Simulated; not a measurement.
# Worked sum: surface energy of the Mo(110) slab, the mean of its two faces

Subject: the surface energy of the Mo(110) slab, the mean of its two faces. Reaction: 4 Mo (bcc) → cell A.

A: a slab of Mo (bcc, Im-3m) cut along (110), 4 atoms, oblique cell of 3.16 × 2.74 Å (7.1 Å²), symmetry Cmme, 6.5 Å thick under 16 Å of vacuum, in-plane vectors held at the crystal's; planes from bottom to top: Mo × 4; all atoms within 0.5 Å of the crystal's sites, so no reconstruction; spin state with PBE: run without spin.

Method: PAW, neutral cells at 0 K with nuclei at rest, on structures from PBE. The program runs with its default PAW set. Other levels take these structures. The lattices are those relaxed with PBE, so at other levels the solids can be strained, which adds to the spread.

Total energies of the cells in eV, at zero smearing width. They compare only within one column; the weights balance every element.

```json
[
 {"cell": "A: Mo(110) slab", "atoms": "4", "weight": "+1", "PBE+D3(BJ)": "-19823.68802", "RPBE": "-19849.76677"},
 {"cell": "Mo (bcc)", "atoms": "1", "weight": "−4", "PBE+D3(BJ)": "-4956.72731", "RPBE": "-4963.02559"}
]
```

PBE+D3(BJ): (-19823.68802) − 4 × (-4956.72731) = 3.2212 eV; dividing by 2 × 7.066 Å² and converting at 16.022 J/m² per eV/Å² gives 3.65 J/m².

RPBE: (-19849.76677) − 4 × (-4963.02559) = 2.3356 eV; dividing by 2 × 7.066 Å² and converting at 16.022 J/m² per eV/Å² gives 2.65 J/m².
